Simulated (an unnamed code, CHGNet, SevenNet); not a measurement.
**MoN (P6₃/mmc, No. 194, 4 atoms in the cell; start mp-1065394; a measured phase of this formula has another space group): c axis length by level of theory**

No measured value is used here.

```csv
level (code),value (Å)
CHGNet 0.3.0,5.710
SevenNet-0,5.708
SevenNet-l3i5,5.710
LDA (unnamed code),5.607
PBEsol (unnamed code),5.639
```

The crystal itself was run without spin with LDA, PBEsol; a magnetic state was not tried in these runs. CHGNet 0.3.0, SevenNet-0, SevenNet-l3i5, LDA, PBEsol: the relaxation could not lower the start's symmetry, so the cell can be a saddle point above a distorted one. LDA, PBEsol: the run has no spin polarisation, so it can have missed a magnetic state. The unnamed code's density-functional and Hartree–Fock values are scalar-relativistic unless marked +SOC, with PAW data made under PBE.

Machine-learned potentials (CHGNet 0.3.0, SevenNet-0, SevenNet-l3i5) are trained on DFT data: a solid inside that data is no test of them.

A start named mp-… is a Materials Project structure, which need not be a measured phase.

The unnamed code is a program for electronic structure.
